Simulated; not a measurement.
Start from CdTe in the rock salt structure (space group Fm-3m, No. 225; a = 6.022 Å; a model cell).

Computed with an electronic-structure code, PBE-D3(BJ), PAW, cutoff 420 eV, without spin-orbit coupling.

Base values:

```
Property              Result
-------------------  -------
Lattice parameter a  6.022 Å
```

Perturbation: hydrostatic tension (pressure −2 GPa).

Q: What does the calculation give for the lattice parameter a after the change?

A: The lattice parameter a goes up by 0.083 Å (6.022 Å → 6.105 Å).

Load acts through the strain it causes; cell and atoms are relaxed under it. Whether these cells are dynamically stable was not tested. The base started in Pnma and relaxed to Fm-3m at this level. All final runs are without spin polarisation. This is not the structure that CdTe has at room temperature and ambient pressure.
